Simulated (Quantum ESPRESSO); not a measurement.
## Input and output of a self-consistent single point for a (001) slab of Na3BrO (cut from a parent of space group no. 221; 10 atoms in the cell) (Quantum ESPRESSO)

Method of the run: PBEsol, GBRV 1.5 ultrasoft (PBESOL) pseudopotentials (plane waves; Quantum ESPRESSO 7.5).

Input as run:

```fortran
&CONTROL
  calculation = 'scf'
  prefix = 'Na3BrO'
  outdir = './tmp/'
  pseudo_dir = './'
  tprnfor = .true.
  tstress = .true.
/
&SYSTEM
  ibrav = 6
  A = 4.510464000
  C = 20.765714000
  nat = 10
  ntyp = 3
  ecutwfc = 40
  ecutrho = 200
  occupations = 'smearing'
  smearing = 'fd'
  degauss = 0.00147
/
&ELECTRONS
  conv_thr = 1.0d-8
  mixing_beta = 0.3
  mixing_mode = 'local-TF'
/
ATOMIC_SPECIES
Na    22.9898  na_pbesol_v1.5.uspp.F.UPF
Br    79.9040  br_pbesol_v1.4.uspp.F.UPF
O     15.9990  o_pbesol_v1.2.uspp.F.UPF
ATOMIC_POSITIONS {angstrom}
Na    0.000000000    2.255232000    6.999997595
Na    2.255232000    0.000000000    6.999997595
Na    2.255232000    2.255232000    9.255216433
Br    0.000000000    0.000000000    9.255216433
O     2.255232000    2.255232000    6.999997595
Na    0.000000000    2.255232000   11.510497567
Na    2.255232000    0.000000000   11.510497567
Na    2.255232000    2.255232000   13.765716405
Br    0.000000000    0.000000000   13.765716405
O     2.255232000    2.255232000   11.510497567
K_POINTS {automatic}
3 3 1  0 0 0
```

Log, with long lists cut:

```
     G-vector sticks info
     --------------------
     sticks:   dense  smooth     PW     G-vecs:    dense   smooth      PW
     Sum        1153     933    253               136081    97449   14231

     bravais-lattice index     =            6
     lattice parameter (alat)  =       8.5235  a.u.
     unit-cell volume          =    2850.9258 (a.u.)^3
     number of atoms/cell      =           10
     number of atomic types    =            3
     number of electrons       =        80.00
     number of Kohn-Sham states=           48
     kinetic-energy cutoff     =      40.0000  Ry
     charge density cutoff     =     200.0000  Ry
     scf convergence threshold =      1.0E-08
     mixing beta               =       0.3000
     number of iterations used =            8  local-TF  mixing
     Exchange-correlation= SLA  PW   PSX  PSC
                           (   1   4  10   8   0   0   0)

     crystal axes: (cart. coord. in units of alat)
               a(1) = (   1.000000   0.000000   0.000000 )
               a(2) = (   0.000000   1.000000   0.000000 )
               a(3) = (   0.000000   0.000000   4.603898 )

     reciprocal axes: (cart. coord. in units 2 pi/alat)
               b(1) = (  1.000000  0.000000  0.000000 )
               b(2) = (  0.000000  1.000000  0.000000 )
               b(3) = (  0.000000  0.000000  0.217207 )

     ./na_pbesol_v1.5.uspp.F.UPF
     Pseudo is Ultrasoft, Zval =  9.0
     Using radial grid of  819 points,  5 beta functions with:
     Q(r) pseudized with  8 coefficients,  rinner =    1.250   1.250   1.250
                                                       1.250   1.250

     ./br_pbesol_v1.4.uspp.F.UPF
     Pseudo is Ultrasoft + core correction, Zval =  7.0
     Using radial grid of  879 points,  6 beta functions with:
     Q(r) pseudized with  8 coefficients,  rinner =    1.200   1.200   1.200
                                                       1.200   1.200

   [... lines left out ...]
         4        Br     tau(   4) = (   0.0000000   0.0000000   2.0519433  )
         5        O      tau(   5) = (   0.5000000   0.5000000   1.5519462  )
         6        Na     tau(   6) = (   0.0000000   0.5000000   2.5519542  )
         7        Na     tau(   7) = (   0.5000000   0.0000000   2.5519542  )
         8        Na     tau(   8) = (   0.5000000   0.5000000   3.0519513  )
         9        Br     tau(   9) = (   0.0000000   0.0000000   3.0519513  )
        10        O      tau(  10) = (   0.5000000   0.5000000   2.5519542  )

     number of k points=     3  Fermi-Dirac smearing, width (Ry)=  0.0015
                       cart. coord. in units 2pi/alat
        k(    1) = (   0.0000000   0.0000000   0.0000000), wk =   0.2222222
        k(    2) = (   0.0000000   0.3333333   0.0000000), wk =   0.8888889
        k(    3) = (   0.3333333   0.3333333   0.0000000), wk =   0.8888889

     Dense  grid:   136081 G-vectors     FFT dimensions: (  40,  40, 180)

     Smooth grid:    97449 G-vectors     FFT dimensions: (  36,  36, 160)

     Initial potential from superposition of free atoms

     starting charge      79.9614, renormalised to      80.0000

     negative rho (up, down):  6.941E-04 0.000E+00
     Self-consistent Calculation

     iteration #  1     ecut=    40.00 Ry     beta= 0.30
     Davidson diagonalization with overlap
     ethr =  1.00E-02,  avg # of iterations =  6.0

     negative rho (up, down):  6.015E-06 0.000E+00

     total energy              =    -717.44912131 Ry
     estimated scf accuracy    <       2.46493970 Ry

     iteration #  2     ecut=    40.00 Ry     beta= 0.30
     Davidson diagonalization with overlap
     ethr =  3.08E-03,  avg # of iterations =  1.7

     negative rho (up, down):  2.933E-08 0.000E+00

     total energy              =    -717.00779267 Ry
     estimated scf accuracy    <       1.27681510 Ry

     iteration #  3     ecut=    40.00 Ry     beta= 0.30
     Davidson diagonalization with overlap
     ethr =  1.60E-03,  avg # of iterations =  2.0

     total energy              =    -717.14436913 Ry
     estimated scf accuracy    <       0.22680191 Ry

   [... 25 blocks of this kind left out ...]

     iteration # 29     ecut=    40.00 Ry     beta= 0.30
     Davidson diagonalization with overlap
     ethr =  4.81E-11,  avg # of iterations =  5.0

     negative rho (up, down):  1.701E-04 0.000E+00

     total energy              =    -717.11694996 Ry
     estimated scf accuracy    <       0.00000005 Ry

     iteration # 30     ecut=    40.00 Ry     beta= 0.30
     Davidson diagonalization with overlap
     ethr =  4.81E-11,  avg # of iterations =  2.0

     negative rho (up, down):  1.663E-04 0.000E+00
     End of self-consistent calculation

          k = 0.0000 0.0000 0.0000 ( 12159 PWs)   bands (ev):

   -51.9265 -50.8592 -50.8475 -50.6827 -50.6700 -50.6635 -24.0338 -24.0338
   -23.9723 -23.0568 -23.0568 -23.0316 -23.0065 -22.8678 -22.8622 -22.8622
   -22.8425 -22.8425 -22.8386 -22.7952 -22.7952 -22.6557 -22.6518 -22.6518
   -15.5571 -15.2494 -15.0728 -14.8705  -4.1113  -3.4998  -3.4998  -3.4227
    -3.1724  -3.1724  -1.3986  -0.9200  -0.9200  -0.8031  -0.7120  -0.7120
     1.1488   1.7707   2.8102   3.3939   3.7495   4.2922   4.5296   4.8055

          k = 0.0000 0.3333 0.0000 ( 12205 PWs)   bands (ev):

   -51.9265 -50.8562 -50.8504 -50.6795 -50.6730 -50.6637 -24.0367 -24.0335
   -23.9727 -23.0542 -23.0509 -23.0260 -23.0133 -22.8733 -22.8546 -22.8545
   -22.8487 -22.8444 -22.8377 -22.8178 -22.7991 -22.7052 -22.6584 -22.6242
   -15.4866 -15.1646 -15.0567 -14.8013  -4.2016  -4.0939  -3.9116  -3.4280
    -3.3455  -3.1089  -1.3344  -1.1593  -1.0555  -0.9681  -0.7407  -0.6979
     2.4900   2.7299   3.4390   4.0086   4.2194   4.5666   4.9106   5.0679

          k = 0.3333 0.3333 0.0000 ( 12156 PWs)   bands (ev):

   -51.9264 -50.8547 -50.8518 -50.6776 -50.6743 -50.6641 -24.0361 -24.0358
   -23.9732 -23.0901 -23.0233 -23.0172 -23.0135 -22.9085 -22.8889 -22.8678
   -22.8656 -22.8241 -22.8216 -22.8087 -22.7687 -22.7637 -22.6249 -22.6155
   -15.4478 -15.1137 -15.0009 -14.7265  -4.1277  -4.0930  -3.9599  -3.7961
    -3.7290  -3.2392  -1.2658  -1.2521  -1.2303  -1.1078  -1.0294  -0.6970
     3.0958   3.4418   4.3618   4.5939   4.8491   5.0753   5.4832   5.5571

     the Fermi energy is     0.3305 ev

!    total energy              =    -717.11694997 Ry
     estimated scf accuracy    <          2.6E-09 Ry
     smearing contrib. (-TS)   =       0.00000000 Ry
     internal energy E=F+TS    =    -717.11694997 Ry

     The total energy is F=E-TS. E is the sum of the following terms:
     one-electron contribution =   -2904.90646514 Ry
     hartree contribution      =    1465.33722154 Ry
     xc contribution           =    -138.78497274 Ry
     ewald contribution        =     861.23726638 Ry

     convergence has been achieved in  30 iterations

     negative rho (up, down):  1.663E-04 0.000E+00

     Forces acting on atoms (cartesian axes, Ry/au):

     atom    1 type  1   force =     0.00000000    0.00000000   -0.00522168
     atom    2 type  1   force =     0.00000000    0.00000000   -0.00522168
     atom    3 type  1   force =     0.00000000    0.00000000    0.00036475
     atom    4 type  2   force =     0.00000000    0.00000000   -0.00225926
     atom    5 type  3   force =     0.00000000    0.00000000    0.00638973
     atom    6 type  1   force =     0.00000000    0.00000000    0.00136951
     atom    7 type  1   force =     0.00000000    0.00000000    0.00136951
     atom    8 type  1   force =     0.00000000    0.00000000   -0.00340483
     atom    9 type  2   force =     0.00000000    0.00000000    0.00192258
     atom   10 type  3   force =     0.00000000    0.00000000    0.00469137

     Total force =     0.011902     Total SCF correction =     0.000067

     negative rho (up, down):  1.663E-04 0.000E+00
          total   stress  (Ry/bohr**3)                   (kbar)     P=       -0.59
  -0.00001215   0.00000000   0.00000000           -1.79        0.00        0.00
   0.00000000  -0.00001215   0.00000000            0.00       -1.79        0.00
   0.00000000   0.00000000   0.00001229            0.00        0.00        1.81

   JOB DONE.
```

The run converged in 30 iterations.

The starting cell comes from a database of computed structures (which also holds hypothetical and non-ambient phases and stackings), without a prior relaxation at this level. The slab is cut from that crystal, and its faces are unrelaxed. Its lattice was rescaled by up to half a per cent. Spin polarisation is off, though cut faces can carry moments; a gap of a slab can lie between surface states. The two faces of this cut differ, and no dipole correction was used.

Cost on one core of a shared machine: roughly 5 min.
